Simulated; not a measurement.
**PBE against r2SCAN: Cs2AgBiBr6, pressure 9 GPa**

Consider Cs2AgBiBr6 (space group Fm-3m, No. 225; a = 11.477 Å).

(Cell as relaxed with PBE.)

Levels (PAW): PBE (420 eV, scalar-relativistic without spin-orbit coupling); r2SCAN (500 eV, spin-orbit coupling left out).

Each level relaxes its own structure.

| base | PBE | r2SCAN |
|---|---|---|
| volume per atom | 37.79 Å³ | 36.49 Å³ |
| lattice parameter a | 21.688 bohr | 21.435 bohr |
| band gap | 1.32 eV | 1.67 eV |

It is then changed as follows: a hydrostatic pressure of 9 GPa.

```csv
quantity,PBE,r2SCAN
smallest direct gap,2.37 eV,[?]
band gap,0.91 eV,[?]
electron mass,"0.38 mₑ along k, 0.24 mₑ across (at L)",[?]
```

Predict the r2SCAN column.


- smallest direct gap, r2SCAN: 2.72 eV
- band gap, r2SCAN: 1.24 eV
- electron mass, r2SCAN: 0.38 mₑ along k, 0.25 mₑ across (at L)

PBE's smallest direct gap lies 0.35 eV below r2SCAN's; PBE's band gap lies 0.336 eV below r2SCAN's. Neither level is exact; r2SCAN is the comparison here, not a measurement.

With Bi present, leaving out spin-orbit coupling can change the band edges. Load acts through the strain it causes; cell and atoms are relaxed under it. Effective masses come from finite differences of ±0.01 Å⁻¹. Along k means along the line from Γ to the band edge. No phonon test of stability was made. No other phases were tried under pressure.
